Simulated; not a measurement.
As on the Ta site in TaAs (I4_1md). Level of theory: PBE, PAW (plane waves to 420 eV).

Input:

Input:
```yaml
crystal:
  lattice:
    - [10.38887748, 0.0, 0.0]
    - [0.0, 10.38887748, 0.0]
    - [0.0, 0.0, 11.73403956]
  atoms:
    - { symbol: As, position: [0.0, 0.0, 0.5001764] }
    - { symbol: Ta, position: [0.0, 0.1666666667, 0.7501764] }
    - { symbol: Ta, position: [0.1666666667, 0.0, 0.2501764] }
    - { symbol: Ta, position: [0.1666666667, 0.1666666667, 0.0001764] }
    - { symbol: As, position: [0.0, 0.0, 0.0824236] }
    - { symbol: As, position: [0.0, 0.1666666667, 0.3324236] }
    - { symbol: As, position: [0.1666666667, 0.0, 0.8324236] }
    - { symbol: As, position: [0.1666666667, 0.1666666667, 0.5824236] }
    - { symbol: Ta, position: [0.0, 0.3333333333, 0.5001764] }
    - { symbol: Ta, position: [0.0, 0.5, 0.7501764] }
    - { symbol: Ta, position: [0.1666666667, 0.3333333333, 0.2501764] }
    - { symbol: Ta, position: [0.1666666667, 0.5, 0.0001764] }
    - { symbol: As, position: [0.0, 0.3333333333, 0.0824236] }
    - { symbol: As, position: [0.0, 0.5, 0.3324236] }
    - { symbol: As, position: [0.1666666667, 0.3333333333, 0.8324236] }
    - { symbol: As, position: [0.1666666667, 0.5, 0.5824236] }
    - { symbol: Ta, position: [0.0, 0.6666666667, 0.5001764] }
    - { symbol: Ta, position: [0.0, 0.8333333333, 0.7501764] }
    - { symbol: Ta, position: [0.1666666667, 0.6666666667, 0.2501764] }
    - { symbol: Ta, position: [0.1666666667, 0.8333333333, 0.0001764] }
    - { symbol: As, position: [0.0, 0.6666666667, 0.0824236] }
    - { symbol: As, position: [0.0, 0.8333333333, 0.3324236] }
    - { symbol: As, position: [0.1666666667, 0.6666666667, 0.8324236] }
    - { symbol: As, position: [0.1666666667, 0.8333333333, 0.5824236] }
    - { symbol: Ta, position: [0.3333333333, 0.0, 0.5001764] }
    - { symbol: Ta, position: [0.3333333333, 0.1666666667, 0.7501764] }
    - { symbol: Ta, position: [0.5, 0.0, 0.2501764] }
    - { symbol: Ta, position: [0.5, 0.1666666667, 0.0001764] }
    - { symbol: As, position: [0.3333333333, 0.0, 0.0824236] }
    - { symbol: As, position: [0.3333333333, 0.1666666667, 0.3324236] }
    - { symbol: As, position: [0.5, 0.0, 0.8324236] }
    - { symbol: As, position: [0.5, 0.1666666667, 0.5824236] }
    - { symbol: Ta, position: [0.3333333333, 0.3333333333, 0.5001764] }
    - { symbol: Ta, position: [0.3333333333, 0.5, 0.7501764] }
    - { symbol: Ta, position: [0.5, 0.3333333333, 0.2501764] }
    - { symbol: Ta, position: [0.5, 0.5, 0.0001764] }
    - { symbol: As, position: [0.3333333333, 0.3333333333, 0.0824236] }
    - { symbol: As, position: [0.3333333333, 0.5, 0.3324236] }
    - { symbol: As, position: [0.5, 0.3333333333, 0.8324236] }
    - { symbol: As, position: [0.5, 0.5, 0.5824236] }
    - { symbol: Ta, position: [0.3333333333, 0.6666666667, 0.5001764] }
    - { symbol: Ta, position: [0.3333333333, 0.8333333333, 0.7501764] }
    - { symbol: Ta, position: [0.5, 0.6666666667, 0.2501764] }
    - { symbol: Ta, position: [0.5, 0.8333333333, 0.0001764] }
    - { symbol: As, position: [0.3333333333, 0.6666666667, 0.0824236] }
    - { symbol: As, position: [0.3333333333, 0.8333333333, 0.3324236] }
    - { symbol: As, position: [0.5, 0.6666666667, 0.8324236] }
    - { symbol: As, position: [0.5, 0.8333333333, 0.5824236] }
    - { symbol: Ta, position: [0.6666666667, 0.0, 0.5001764] }
    - { symbol: Ta, position: [0.6666666667, 0.1666666667, 0.7501764] }
    - { symbol: Ta, position: [0.8333333333, 0.0, 0.2501764] }
    - { symbol: Ta, position: [0.8333333333, 0.1666666667, 0.0001764] }
    - { symbol: As, position: [0.6666666667, 0.0, 0.0824236] }
    - { symbol: As, position: [0.6666666667, 0.1666666667, 0.3324236] }
    - { symbol: As, position: [0.8333333333, 0.0, 0.8324236] }
    - { symbol: As, position: [0.8333333333, 0.1666666667, 0.5824236] }
    - { symbol: Ta, position: [0.6666666667, 0.3333333333, 0.5001764] }
    - { symbol: Ta, position: [0.6666666667, 0.5, 0.7501764] }
    - { symbol: Ta, position: [0.8333333333, 0.3333333333, 0.2501764] }
    - { symbol: Ta, position: [0.8333333333, 0.5, 0.0001764] }
    - { symbol: As, position: [0.6666666667, 0.3333333333, 0.0824236] }
    - { symbol: As, position: [0.6666666667, 0.5, 0.3324236] }
    - { symbol: As, position: [0.8333333333, 0.3333333333, 0.8324236] }
    - { symbol: As, position: [0.8333333333, 0.5, 0.5824236] }
    - { symbol: Ta, position: [0.6666666667, 0.6666666667, 0.5001764] }
    - { symbol: Ta, position: [0.6666666667, 0.8333333333, 0.7501764] }
    - { symbol: Ta, position: [0.8333333333, 0.6666666667, 0.2501764] }
    - { symbol: Ta, position: [0.8333333333, 0.8333333333, 0.0001764] }
    - { symbol: As, position: [0.6666666667, 0.6666666667, 0.0824236] }
    - { symbol: As, position: [0.6666666667, 0.8333333333, 0.3324236] }
    - { symbol: As, position: [0.8333333333, 0.6666666667, 0.8324236] }
    - { symbol: As, position: [0.8333333333, 0.8333333333, 0.5824236] }
  host:
    repeats: [3, 3, 1]
    atoms:
      - { symbol: Ta, position: [0.0, 0.0, 0.5001764] }
      - { symbol: Ta, position: [0.0, 0.5, 0.7501764] }
      - { symbol: Ta, position: [0.5, 0.0, 0.2501764] }
      - { symbol: Ta, position: [0.5, 0.5, 0.0001764] }
      - { symbol: As, position: [0.0, 0.0, 0.0824236] }
      - { symbol: As, position: [0.0, 0.5, 0.3324236] }
      - { symbol: As, position: [0.5, 0.0, 0.8324236] }
      - { symbol: As, position: [0.5, 0.5, 0.5824236] }
basis:
  ecutwfc: 420
  ecutrho_ratio: 4
  xc_grid: 2
kpoints:
  mp_grid: { grid: [4, 4, 3], shift: [0.5, 0.5, 0.0] }
hamiltonian:
  xc: pbe
  dispersion: none
  pseudopotentials: { kind: paw }
scf:
  n_extra_bands: 111
  occupations: { method: fermi_dirac, width: 0.05 }
relax:
  f_tol: 0.02
  max_steps: 90
checkpoint:
  write: qp0m0.run
  write_every: 1000
output:
  forces: true
```

Log, shortened and rounded:

```
Relaxation: its limit of steps is 90 (relax.max_steps)
WARN dft: RAYON_NUM_THREADS=8 ignored (pool sized by the plan → 8); use --threads N
Pseudopotentials: kind: paw
Pseudopotential: As, paw, valence charge 15
Pseudopotential: Ta, paw, valence charge 13
Functional definition: PBE
Crystal: 72 atoms, lattice volume = 1266.441 Å³
Basis set: ecut = 420 eV, 24811 PW (Γ), exchange–correlation on 144×144×160 points (8 copies of the dense FFT grid, shifted against one another)
Bands: 616, of which v1, the nominal top of the filled ones, is band 505 counted from 1 (504 counted from 0)
Symmetry: 4 space group operations
Space group: Pmm2 (ITA 25), of the structure as read, at distance tolerance 1.1e-4 Å
k-points: 8 of 48 (time reversal used)
Initial density: superposition of atomic densities (neutral atoms: chi_scale 0, normalization atom), corrected by the library's trained network
Initial wavefunctions: pseudopotential atomic-orbital guess
Eigensolver: davidson
Functional: x = pbe(κ = 0.804, μ = 0.219515), c = pbe(β = 0.066725)
WARN: concurrent solve slots capped 8 → 4 …
SCF iter   1: F=—  HF=-527341.218034 eV  |F-HF|=—  |Δ(HF+E_count)|=         —  Δρ=7.22e-3  dr2=7.57e-1  ethr=1.77e-3  ⟨swp⟩=5.2  Hψ=17322  notcnv=0  defer=496
all-band conjugate gradients solve this SCF's bands
preconditioner: auto → Kerker (q_TF=auto, 2.627 Å⁻¹)
SCF iter   2: F=—  HF=-527341.170364 eV  |F-HF|=—  |Δ(HF+E_count)|=   4.77e-2  Δρ=4.31e-3  dr2=2.89e-1  ethr=7.49e-5  ⟨swp⟩=1.0  Hψ=5672  notcnv=0  defer=592
SCF iter   3: F=—  HF=-527341.153123 eV  |F-HF|=—  |Δ(HF+E_count)|=   1.72e-2  Δρ=6.11e-4  dr2=1.08e-2  ethr=2.86e-5  ⟨swp⟩=2.0  Hψ=5625  notcnv=0  defer=592
SCF iter   4: F=—  HF=-527341.149421 eV  |F-HF|=—  |Δ(HF+E_count)|=   3.70e-3  Δρ=3.34e-4  dr2=3.79e-3  ethr=1.07e-6  ⟨swp⟩=2.0  Hψ=8033  notcnv=0  defer=592
SCF iter   5: F=—  HF=-527341.151055 eV  |F-HF|=—  |Δ(HF+E_count)|=   1.63e-3  Δρ=7.40e-5  dr2=4.78e-4  ethr=3.75e-7  ⟨swp⟩=2.0  Hψ=6037  notcnv=0  defer=658
SCF iter   6: F=—  HF=-527341.151014 eV  |F-HF|=—  |Δ(HF+E_count)|=   4.05e-5  Δρ=2.37e-5  dr2=5.82e-5  ethr=4.73e-8  ⟨swp⟩=2.0  Hψ=8033  notcnv=0  defer=658
[...]
WARN: concurrent solve slots capped 8 → 4 …
relax step   4: F+E_penalty+E_count = -527341.58221454 eV  Δ(F+E_penalty+E_count) = -1.509e-1 eV  max|allowed force component| = 6.571e-1 eV/Å  Δτ_max = 0.2000 Å  (6 SCF iters, dr2 threshold 1.00e-4 eV, accepted)
WARN: concurrent solve slots capped 8 → 4 …
relax step   5: F+E_penalty+E_count = -527341.68232353 eV  Δ(F+E_penalty+E_count) = -1.001e-1 eV  max|allowed force component| = 1.682e-1 eV/Å  Δτ_max = 0.1911 Å  (6 SCF iters, dr2 threshold 1.00e-4 eV, accepted)
WARN: concurrent solve slots capped 8 → 4 …
relax step   6: F+E_penalty+E_count = -527341.69238448 eV  Δ(F+E_penalty+E_count) = -1.006e-2 eV  max|allowed force component| = 4.397e-2 eV/Å  Δτ_max = 0.0792 Å  (7 SCF iters, dr2 threshold 1.85e-6 eV, accepted)
WARN: concurrent solve slots capped 8 → 4 …
relax step   7: F+E_penalty+E_count = -527341.69362759 eV  Δ(F+E_penalty+E_count) = -1.243e-3 eV  max|allowed force component| = 5.116e-3 eV/Å  Δτ_max = 0.0175 Å  (7 SCF iters, accepted)
the relaxation is at rest under the 4 symmetry operations that the run kept from its start: a minimum is not shown …
SCF converged after 7 iterations
Free energy (F): -527341.693628 eV
Harris-Foulkes:  -527341.693628 eV  (|F-HF|=4.32e-8)
Internal energy: -527341.554763 eV  (E = F + TS)
E sigma→0 (E₀):  -527341.624195 eV
Entropy (-TS):   -0.138865 eV (-1.929 meV/atom)
Fermi energy:    16.598002 eV
--- Per-component energies (eV) ---
  E_band       = -10236.927007
  E_kinetic    = 16703.976054
  E_local      = -74409.953496  (includes V_loc(G=0)·N_el)
  E_nonlocal   = -24288.913456
  E_hartree    = 38664.785867
  E_xc         = -10623.205682
  E_vxc        = -10141.350442  (∫ρ·V_xc dr)
  E_paw        = -361820.114454  (= ΣΔE_a)
  E_vpaw       = 4569.739483  (= ΣTr[D̂ρ^β])
  E_aug_tail   = 0.005439  (compensation charges beyond the density's cutoff)
  E_ewald      = -111568.135035
  E_smearing   = -0.138865  (= −TS)
  E_closure    = 0.000000  (closes the sum)
  Σ components = -527341.693628   (vs F -527341.693628, Δ=0.00e0)
  [band-id]    e_kinetic+e_local+e_nonlocal+2·e_hartree+e_vxc+e_vpaw+e_augmentation_tail = -10236.924684   (vs E_band -10236.927007, Δ=2.32e-3)
--- Forces (eV/Å), atoms counted from 1 ---
  atom   1  As     0.00000000     0.00000000     0.00184724
  atom   2  Ta     0.00000000     0.00163202     0.00430539
  atom   3  Ta     0.00121043     0.00000000    -0.00033055
  atom   4  Ta    -0.00191909     0.00069548     0.00010334
  atom   5  As     0.00000000     0.00000000    -0.00033952
  atom   6  As    -0.00000000    -0.00009265    -0.00248162
  atom   7  As     0.00126124     0.00000000     0.00274426
  atom   8  As     0.00511552     0.00223561    -0.00271505
  atom   9  Ta    -0.00000000     0.00500406    -0.00203539
  atom  10  Ta     0.00000000     0.00000000    -0.00162728
  atom  11  Ta    -0.00027132    -0.00016043     0.00014066
  atom  12  Ta    -0.00054974     0.00000000    -0.00227026
  atom  13  As    -0.00000000    -0.00301790    -0.00098405
  atom  14  As    -0.00000000     0.00000000    -0.00332041
  atom  15  As     0.00031650     0.00013802    -0.00080170
  atom  16  As     0.00206088     0.00000000     0.00152910
  atom  17  Ta    -0.00000000    -0.00500406    -0.00203539
  atom  18  Ta     0.00000000    -0.00163202     0.00430539
  atom  19  Ta    -0.00027132     0.00016043     0.00014066
  atom  20  Ta    -0.00191909    -0.00069548     0.00010334
  atom  21  As    -0.00000000     0.00301790    -0.00098405
  atom  22  As    -0.00000000     0.00009265    -0.00248162
  atom  23  As     0.00031650    -0.00013802    -0.00080170
  atom  24  As     0.00511552    -0.00223561    -0.00271505
  atom  25  Ta     0.00389981     0.00000000    -0.00031702
  atom  26  Ta    -0.00119878     0.00166828     0.00185292
  atom  27  Ta    -0.00000000     0.00000000    -0.00028506
  atom  28  Ta     0.00000000     0.00084328     0.00255731
  atom  29  As    -0.00182941     0.00000000    -0.00045621
  atom  30  As     0.00137245    -0.00009102    -0.00014994
  atom  31  As    -0.00000000     0.00000000    -0.00341990
  atom  32  As    -0.00000000    -0.00130734    -0.00083774
  atom  33  Ta     0.00447395     0.00120969    -0.00070829
  atom  34  Ta     0.00013803     0.00000000     0.00186759
  atom  35  Ta     0.00000000     0.00147485     0.00353222
  atom  36  Ta    -0.00000000     0.00000000    -0.00306610
  atom  37  As     0.00077859    -0.00082002     0.00177377
  atom  38  As    -0.00001734     0.00000000     0.00079407
  atom  39  As    -0.00000000    -0.00006945    -0.00101056
  atom  40  As    -0.00000000     0.00000000    -0.00098849
  atom  41  Ta     0.00447395    -0.00120969    -0.00070829
  atom  42  Ta    -0.00119878    -0.00166828     0.00185292
  atom  43  Ta     0.00000000    -0.00147485     0.00353222
  atom  44  Ta     0.00000000    -0.00084328     0.00255731
  atom  45  As     0.00077859     0.00082002     0.00177377
  atom  46  As     0.00137245     0.00009102    -0.00014994
  atom  47  As    -0.00000000     0.00006945    -0.00101056
  atom  48  As    -0.00000000     0.00130734    -0.00083774
  atom  49  Ta    -0.00389981     0.00000000    -0.00031702
  atom  50  Ta     0.00119878     0.00166828     0.00185292
  atom  51  Ta    -0.00121043     0.00000000    -0.00033055
  atom  52  Ta     0.00191909     0.00069548     0.00010334
  atom  53  As     0.00182941     0.00000000    -0.00045621
  atom  54  As    -0.00137245    -0.00009102    -0.00014994
  atom  55  As    -0.00126124     0.00000000     0.00274426
  atom  56  As    -0.00511552     0.00223561    -0.00271505
  atom  57  Ta    -0.00447395     0.00120969    -0.00070829
  atom  58  Ta    -0.00013803     0.00000000     0.00186759
  atom  59  Ta     0.00027132    -0.00016043     0.00014066
  atom  60  Ta     0.00054974     0.00000000    -0.00227026
  atom  61  As    -0.00077859    -0.00082002     0.00177377
  atom  62  As     0.00001734     0.00000000     0.00079407
  atom  63  As    -0.00031650     0.00013802    -0.00080170
  atom  64  As    -0.00206088     0.00000000     0.00152910
  atom  65  Ta    -0.00447395    -0.00120969    -0.00070829
  atom  66  Ta     0.00119878    -0.00166828     0.00185292
  atom  67  Ta     0.00027132     0.00016043     0.00014066
  atom  68  Ta     0.00191909    -0.00069548     0.00010334
  atom  69  As    -0.00077859     0.00082002     0.00177377
  atom  70  As    -0.00137245     0.00009102    -0.00014994
  atom  71  As    -0.00031650    -0.00013802    -0.00080170
  atom  72  As    -0.00511552    -0.00223561    -0.00271505
  max |Σ_I F_I| component: 3.63e-6 eV/Å
--- Band table ---
  band table: none
--- Relaxed structure (7 steps of the walk, 7 accepted, 0 SCFs on fresh bases) ---
  F+E_penalty+E_count = -527341.69362759 eV   max|allowed force component| = 5.116e-3 eV/Å
  atoms:
    - { symbol: As, position: [1.05481e-17, 4.89921e-20, 0.556366] }
    - { symbol: Ta, position: [-3.78881e-19, 0.168207, 0.748273] }
    - { symbol: Ta, position: [0.167537, 4.89921e-20, 0.247083] }
    - { symbol: Ta, position: [0.166779, 0.166851, -0.001294] }
    - { symbol: As, position: [-2.69096e-19, 4.89921e-20, 0.081104] }
    - { symbol: As, position: [1.08367e-18, 0.164614, 0.338296] }
    - { symbol: As, position: [0.166731, 4.89921e-20, 0.831709] }
    - { symbol: As, position: [0.172534, 0.174007, 0.581686] }
    - { symbol: Ta, position: [-4.12152e-19, 0.337280, 0.498097] }
    - { symbol: Ta, position: [-3.95251e-19, 0.500000, 0.748186] }
    - { symbol: Ta, position: [0.164544, 0.331209, 0.249172] }
    - { symbol: Ta, position: [0.166813, 0.500000, -0.000670] }
    - { symbol: As, position: [-3.28373e-19, 0.333043, 0.080789] }
    - { symbol: As, position: [-6.14674e-19, 0.500000, 0.329267] }
    - { symbol: As, position: [0.166846, 0.334076, 0.831756] }
    - { symbol: As, position: [0.168302, 0.500000, 0.581276] }
    - { symbol: Ta, position: [-4.12152e-19, 0.662720, 0.498097] }
    - { symbol: Ta, position: [-3.78881e-19, 0.831793, 0.748273] }
    - { symbol: Ta, position: [0.164544, 0.668791, 0.249172] }
    - { symbol: Ta, position: [0.166779, 0.833149, -0.001294] }
    - { symbol: As, position: [-3.28373e-19, 0.666957, 0.080789] }
    - { symbol: As, position: [1.08367e-18, 0.835386, 0.338296] }
    - { symbol: As, position: [0.166846, 0.665924, 0.831756] }
    - { symbol: As, position: [0.172534, 0.825993, 0.581686] }
    - { symbol: Ta, position: [0.337177, 4.89921e-20, 0.500630] }
    - { symbol: Ta, position: [0.334072, 0.167919, 0.750629] }
    - { symbol: Ta, position: [0.500000, 4.89921e-20, 0.248363] }
    - { symbol: Ta, position: [0.500000, 0.167076, -0.000483] }
    - { symbol: As, position: [0.333245, 4.89921e-20, 0.080573] }
    - { symbol: As, position: [0.332475, 0.164812, 0.331676] }
    - { symbol: As, position: [0.500000, 4.89921e-20, 0.832202] }
    - { symbol: As, position: [0.500000, 0.168351, 0.582951] }
    - { symbol: Ta, position: [0.336245, 0.335321, 0.497756] }
    - { symbol: Ta, position: [0.333969, 0.500000, 0.749647] }
    - { symbol: Ta, position: [0.500000, 0.333270, 0.249513] }
    - { symbol: Ta, position: [0.500000, 0.500000, 0.001074] }
    - { symbol: As, position: [0.332885, 0.333145, 0.082483] }
    - { symbol: As, position: [0.332256, 0.500000, 0.329062] }
    - { symbol: As, position: [0.500000, 0.334403, 0.832955] }
    - { symbol: As, position: [0.500000, 0.500000, 0.582173] }
    - { symbol: Ta, position: [0.336245, 0.664679, 0.497756] }
    - { symbol: Ta, position: [0.334072, 0.832081, 0.750629] }
    - { symbol: Ta, position: [0.500000, 0.666730, 0.249513] }
    - { symbol: Ta, position: [0.500000, 0.832924, -0.000483] }
    - { symbol: As, position: [0.332885, 0.666855, 0.082483] }
    - { symbol: As, position: [0.332475, 0.835188, 0.331676] }
    - { symbol: As, position: [0.500000, 0.665597, 0.832955] }
    - { symbol: As, position: [0.500000, 0.831649, 0.582951] }
    - { symbol: Ta, position: [0.662823, 4.89921e-20, 0.500630] }
    - { symbol: Ta, position: [0.665928, 0.167919, 0.750629] }
    - { symbol: Ta, position: [0.832463, 4.89921e-20, 0.247083] }
    - { symbol: Ta, position: [0.833221, 0.166851, -0.001294] }
    - { symbol: As, position: [0.666755, 4.89921e-20, 0.080573] }
    - { symbol: As, position: [0.667525, 0.164812, 0.331676] }
    - { symbol: As, position: [0.833269, 4.89921e-20, 0.831709] }
    - { symbol: As, position: [0.827466, 0.174007, 0.581686] }
    - { symbol: Ta, position: [0.663755, 0.335321, 0.497756] }
    - { symbol: Ta, position: [0.666031, 0.500000, 0.749647] }
    - { symbol: Ta, position: [0.835456, 0.331209, 0.249172] }
    - { symbol: Ta, position: [0.833187, 0.500000, -0.000670] }
    - { symbol: As, position: [0.667115, 0.333145, 0.082483] }
    - { symbol: As, position: [0.667744, 0.500000, 0.329062] }
    - { symbol: As, position: [0.833154, 0.334076, 0.831756] }
    - { symbol: As, position: [0.831698, 0.500000, 0.581276] }
    - { symbol: Ta, position: [0.663755, 0.664679, 0.497756] }
    - { symbol: Ta, position: [0.665928, 0.832081, 0.750629] }
    - { symbol: Ta, position: [0.835456, 0.668791, 0.249172] }
    - { symbol: Ta, position: [0.833221, 0.833149, -0.001294] }
    - { symbol: As, position: [0.667115, 0.666855, 0.082483] }
    - { symbol: As, position: [0.667525, 0.835188, 0.331676] }
    - { symbol: As, position: [0.833154, 0.665924, 0.831756] }
    - { symbol: As, position: [0.827466, 0.825993, 0.581686] }
```
